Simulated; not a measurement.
Structure of amorphous Ge-Sb-Te (Ge₁₂Sb₁₂Te₃₀) (periodic cell):

```yaml
crystal:
  lattice:
    - [11.77742, 0.00000, 0.00000]
    - [0.00000, 11.77742, 0.00000]
    - [0.00000, 0.00000, 11.77742]
  atoms:
    - { symbol: Ge, position: [0.41193, 0.64273, 0.36822] }
    - { symbol: Ge, position: [0.80763, 0.73227, 0.96323] }
    - { symbol: Ge, position: [0.54301, 0.40180, 0.16049] }
    - { symbol: Ge, position: [0.92669, 0.03207, 0.12115] }
    - { symbol: Ge, position: [0.53804, 0.56168, 0.76102] }
    - { symbol: Ge, position: [0.14632, 0.67544, 0.61293] }
    - { symbol: Ge, position: [0.42152, 0.30730, 0.65090] }
    - { symbol: Ge, position: [0.96246, 0.42062, 0.99096] }
    - { symbol: Ge, position: [0.60413, 0.76330, 0.49839] }
    - { symbol: Ge, position: [0.09507, 0.29974, 0.57647] }
    - { symbol: Ge, position: [0.20169, 0.14533, 0.01941] }
    - { symbol: Ge, position: [0.82583, 0.41880, 0.30900] }
    - { symbol: Sb, position: [0.29343, 0.08770, 0.33149] }
    - { symbol: Sb, position: [0.56699, 0.70449, 0.03816] }
    - { symbol: Sb, position: [0.63719, 0.18443, 0.89135] }
    - { symbol: Sb, position: [0.36219, 0.86174, 0.59361] }
    - { symbol: Sb, position: [0.82711, 0.59097, 0.68326] }
    - { symbol: Sb, position: [0.58534, 0.00288, 0.21510] }
    - { symbol: Sb, position: [0.98501, 0.96035, 0.51711] }
    - { symbol: Sb, position: [0.90864, 0.71755, 0.17822] }
    - { symbol: Sb, position: [0.24734, 0.27151, 0.82750] }
    - { symbol: Sb, position: [0.14275, 0.95244, 0.89199] }
    - { symbol: Sb, position: [0.33293, 0.60109, 0.00075] }
    - { symbol: Sb, position: [0.73497, 0.18418, 0.64870] }
    - { symbol: Te, position: [0.32149, 0.47590, 0.21695] }
    - { symbol: Te, position: [0.76746, 0.25546, 0.15644] }
    - { symbol: Te, position: [0.02494, 0.49736, 0.19710] }
    - { symbol: Te, position: [0.98387, 0.73607, 0.81006] }
    - { symbol: Te, position: [0.02249, 0.51253, 0.50272] }
    - { symbol: Te, position: [0.13203, 0.49205, 0.84908] }
    - { symbol: Te, position: [0.91199, 0.33335, 0.73192] }
    - { symbol: Te, position: [0.34689, 0.55611, 0.61753] }
    - { symbol: Te, position: [0.44608, 0.39033, 0.91089] }
    - { symbol: Te, position: [0.21282, 0.78728, 0.40566] }
    - { symbol: Te, position: [0.46141, 0.09267, 0.75468] }
    - { symbol: Te, position: [0.85526, 0.98000, 0.72492] }
    - { symbol: Te, position: [0.94931, 0.19255, 0.92946] }
    - { symbol: Te, position: [0.70297, 0.96569, 0.97960] }
    - { symbol: Te, position: [0.41169, 0.16180, 0.11090] }
    - { symbol: Te, position: [0.92497, 0.19418, 0.44629] }
    - { symbol: Te, position: [0.10039, 0.86172, 0.12065] }
    - { symbol: Te, position: [0.35821, 0.85065, 0.87250] }
    - { symbol: Te, position: [0.09041, 0.18180, 0.22826] }
    - { symbol: Te, position: [0.83491, 0.71774, 0.47183] }
    - { symbol: Te, position: [0.41276, 0.81739, 0.18910] }
    - { symbol: Te, position: [0.54620, 0.99542, 0.47118] }
    - { symbol: Te, position: [0.19882, 0.04988, 0.60989] }
    - { symbol: Te, position: [0.63057, 0.77495, 0.73054] }
    - { symbol: Te, position: [0.75621, 0.50412, 0.93603] }
    - { symbol: Te, position: [0.65454, 0.59865, 0.24453] }
    - { symbol: Te, position: [0.61664, 0.42996, 0.58939] }
    - { symbol: Te, position: [0.81316, 0.93565, 0.29805] }
    - { symbol: Te, position: [0.33544, 0.30479, 0.43099] }
    - { symbol: Te, position: [0.60147, 0.26896, 0.34247] }
```

Computed with PBE-D3(BJ), scalar-relativistic without spin-orbit coupling, PAW (unnamed code default set, large-core Te) (plane waves to 420 eV). Neutral PBE cell, which sets geometry, pressure and energy: sampling: a 2×2×2 Γ-centred mesh; Fermi-Dirac width 0.05 eV; no spin polarisation.

A CHGNet melt-quench gave the starting glass, which DFT then relaxed. The hot cell started wider than the set density and was brought back towards it in steps. It is the lowest in DFT energy of 4 quenches. It is a model cell: composition and starting density were chosen by hand, and all elements were melted together. The geometry includes D3(BJ) dispersion. A short ab initio anneal came between quench and relaxation. Its density started from a set value of 6.03 and ended at 6.26 g/cm³. The quench (nominally 20 K/ps over its main leg) was far faster than any real one, so the model tends to hold more defects than a real film. Values belong to this one cell and scatter from quench to quench. The volume was free in the relaxation, at fixed shape.

Question: Give the pressure and the spacing of the highest filled and lowest empty levels.

Answer: 
The pressure on a 2×2×2 Γ-centred mesh is 0.21 GPa and the largest force and stress component on that mesh (the relaxation ran on one k-point at (1/4, 1/4, 1/4)) comes out as 0.25 eV/Å and 0.3 GPa. The gap on a 2×2×2 Γ-centred mesh (PBE) comes out as within the smearing (under twice its width).

The levels at the Fermi energy are partly filled. A closed spacing in one fast-quenched cell at PBE doesn't show the material to be a metal.

Cut-offs for bonds: Ge-Ge 2.85 Å, Ge-Sb 3.12 Å, Ge-Te 3.04 Å, Sb-Sb 3.28 Å, Sb-Te 3.14 Å, Te-Te 3.31 Å.
